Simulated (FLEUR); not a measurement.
# Several settings converged on a (001) slab of WSi2 (cut from a parent of space group no. 139; 6 atoms in the cell)

```xyz
6
Lattice="3.2004 0.0000 0.0000 0.0000 3.2004 0.0000 0.0000 0.0000 20.4794" Properties=species:S:1:pos:R:3 pbc="T T T"
Si     1.6002     1.6002    13.4794
Si     0.0000     0.0000     7.0000
W      0.0000     0.0000    12.1913
Si     0.0000     0.0000     9.5761
Si     1.6002     1.6002    10.9032
W      1.6002     1.6002     8.2880
```

Base method: PBE, all-electron FLAPW (FLEUR, film geometry), scalar-relativistic valence in FLEUR.

Base settings: Kmax = 3.7 1/bohr; GmaxXC = 14.8 1/bohr; xcFunctional = pbe; jspins = 1; l_soc = F; mode = hist; fermiSmearingEnergy = 0.00367493 Htr; mesh (inpgen div1-3) = 5 5 1; inpgen gamma flag = false; Gmax = 14.8 1/bohr.

Core times come from one kind of shared machine, to one figure; runs under 30 s give none.

**The basis cutoff**

Moved along: Gmax, GmaxXC.

The mesh stays at the base's, so the ladder's end is converged at best in this setting alone.

Only quantities that move along the ladder and can be compared are tabulated.

```csv
Kmax,free energy less the last step's (meV/atom),largest difference of a force vector from the last step's (eV/Å)
2.62 1/bohr,1500.43,0.191
2.87 1/bohr,585.74,0.215
3.1 1/bohr,270.52,0.152
3.41 1/bohr,84.45,0.046
3.7 1/bohr,25.66,0.015
4.05 1/bohr,5.75,0.007
4.53 1/bohr,0.00,0.000
```

Coarsest Kmax that holds the free energy within 5 meV/atom: not settled: the last two steps still differ by 5.8 meV/atom, over half the tolerance, so the ladder does not show it.

**The setting dTilda**

The mesh stays at the base's, so the ladder's end is converged at best in this setting alone.

Only quantities that move along the ladder and can be compared are tabulated.

| dTilda | free energy less the last step's (meV/atom) | largest difference of a force vector from the last step's (eV/Å) | core time / last (rough) |
|---|---|---|---|
| 19.56 bohr | 27.06 | 0.113 | 0.8 |
| 20.56 bohr | 7.08 | 0.005 | 0.8 |
| 21.56 bohr | 5.72 | 0.003 | 0.9 |
| 22.56 bohr | 3.17 | 0.003 | 0.9 |
| 24.56 bohr | 0.00 | 0.000 | 1 |

Coarsest dTilda that holds the free energy within 5 meV/atom: not settled: the last two steps still differ by 3.2 meV/atom, over half the tolerance, so the ladder does not show it.

Coarsest dTilda that holds the forces within 0.01 eV/Å of the last step, with all finer ones: 20.56 bohr; the step before is off by 0.11 eV/Å.

On the base run: the starting cell has typed, rounded lattice constants, without a prior relaxation at this level. The slab is cut from that crystal, and its faces are unrelaxed. Its lattice was rescaled by up to half a per cent. Spin polarisation is off. Values depend on the basis (sphere radii, cutoffs, local orbitals), which need not be converged.
